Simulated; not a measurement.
## Cl on the 1x1 (111) surface of ScAl3 (cut with top plane 3 Al + Sc), one in a 1x1 cell, started at the site 'hollow Al-Al-Sc over Al at depth 4.9 Å'

Host crystal: ScAl3, a metal or without a clear band gap (PBE).

Calculation: r2SCAN, at the PBE geometry (plane waves to 500 eV, PAW).

Set-up: 17 atoms, 7.4 Å thick at the start under the adsorbate (thin: gaps and levels are the slab's own); mesh 6x6x1; 0.1 eV smearing; dipole correction on; single point; on the structure that PBE left under its start's symmetry; no spin, no spin-orbit, no U, no dispersion correction. At the end it is bonded to Sc. In PBE it is, or lies within 0.03 eV of, the lowest of the starts that converged; the order may differ at this level.

| Quantity | Value |
|---|---|
| adsorption energy against ½ Cl2(g) at the same level | -2.58 eV |
| work function of the top face | 4.48 eV |
| change of the work function | 0.16 eV |
| change of the step from the bottom to the top vacuum level, against the clean slab | 0.16 eV |
| height of the binding atom over the mean of the host atoms within 0.3 Å of the top one | 1.926 Å |
| nearest host atoms of the binding atom | Sc at 2.55 Å, Al at 2.61 Å, Al at 2.61 Å |
| caution | the clean host was not checked against rearrangement in a larger or rattled cell |
| cost | very roughly 3 core-minutes |

A negative adsorption energy means that the adsorbate is more stable on the surface than in its reference.
